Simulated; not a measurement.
PBE against PBEsol: P-6m2 Ti2InB2

Base system: Ti2InB2 (space group P-6m2, No. 187; a = 3.082 Å, c = 7.936 Å; a layered boride that has been synthesised).

(Cell as relaxed with PBE.)

Levels (PAW): PBE (420 eV, without spin-orbit coupling); PBEsol (420 eV, scalar-relativistic without spin-orbit coupling).

Each level relaxes its own structure.

| quantity | PBE | PBEsol |
|---|---|---|
| volume per atom | 13.06 Å³ | 12.66 Å³ |
| lattice parameter a | 3.082 Å | 3.056 Å |
| lattice parameter c | 7.936 Å | 7.829 Å |
| band gap | zero | zero |

PBE's volume per atom lies 0.40 Å³ above PBEsol's (3.1 %); PBE's lattice parameter a lies 0.026 Å above PBEsol's (0.9 %); PBE's lattice parameter c lies 0.107 Å above PBEsol's (1.4 %); the two agree on the band gap. Neither level is exact; PBEsol is the comparison here, not a measurement.

Stability against distortions was not tested. All final runs are without spin polarisation. An odd electron count without spin: Ti2InB2.
